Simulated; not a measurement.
## Effect of uniaxial strain ε_zz = −1.00 % on Li

The reference is Li in the bcc (W type) structure (space group Im-3m, No. 229; a = 3.434 Å; relaxed with 0.1 eV smearing). Axes: x, y, z lie along the cube axes.

It is then changed as follows: uniaxial strain ε_zz = −1.00 %, all other strain components held at zero, atoms relaxed at fixed cell.

Computed with DFT with PBEsol, PAW potentials and a 420 eV plane-wave cutoff, spin-orbit coupling left out. Settings: 27×27×27 k-points, 0.1 eV Fermi–Dirac smearing.

* **Volume per atom**: 20.05 Å³ (base 20.25 Å³)
* **Space group**: I4/mmm (No. 139) (base Im-3m (No. 229))
* **Shortest interatomic distance**: 2.964 Å (base 2.974 Å)
* **Energy relative to the base (free energy F)**: +0.1 meV/atom
* **Band gap**: zero (base zero)
* **Stress (xx, yy, zz, yz, xz, xy; compression positive)**: (0.14, 0.14, 0.15, 0.00, 0.00, 0.00) GPa

Cost of the whole job for the changed cell (relaxation, final SCF and bands): roughly 27 core-seconds.

Stability against distortions was not tested.
